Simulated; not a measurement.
ScBeNO (model structure, started from the AlSiCN type, P3m1, No. 156, 4 atoms in the cell) was calculated with dielectric-dependent PBEsol hybrid (plane waves, PAW).

Numerical settings: plane-wave cutoff 460 eV, 9×9×6 k mesh (along the axes of the cell as run), Fermi–Dirac smearing 0.01 eV, exact-exchange fraction 0.194 as found, scalar-relativistic PAW data made under PBE.

Cell (relaxed with PBE-D3(BJ)):

BeScNO is taken in the trigonal space group P3m1 (No. 156), Pearson symbol hP4. Cell: a = b = 3.2483 Å, c = 4.8546 Å, α = β = 90.00°, γ = 120.00°. Sc on 1b is coordinated by 3 N at 1.989 Å and 1 O at 2.064 Å and 1 O at 2.791 Å. Be on 1c sees 1 N at 1.612 Å and 3 O at 1.945 Å (tetrahedral). O on 1b is coordinated by 3 Be at 1.945 Å and 1 Sc at 2.064 Å and 1 Sc at 2.791 Å. N on 1c is surrounded by 1 Be at 1.612 Å and 3 Sc at 1.989 Å (tetrahedral). (Neighbours: up to the widest gap in distance over summed covalent radii, below 1.35, at either atom; cation-cation and far metal-metal contacts left out.)

Task: Predict the band gap and Γ–Γ gap.

Result: 
band gap: 4.56 eV (on the SCF k mesh)
Γ–Γ gap: 5.79 eV

Note: the relaxation could raise the start's symmetry but not lower it, so the cell can be a saddle point; cell and atoms aren't relaxed at this level (largest force component 0.20 eV/Å, pressure -1.8 GPa).

A model structure was made by putting elements into a prototype or built by hand; it is no filed structure, need not be a known phase, and can be a saddle point held by its symmetry.

The program is a quantum-chemistry and plane-wave code.
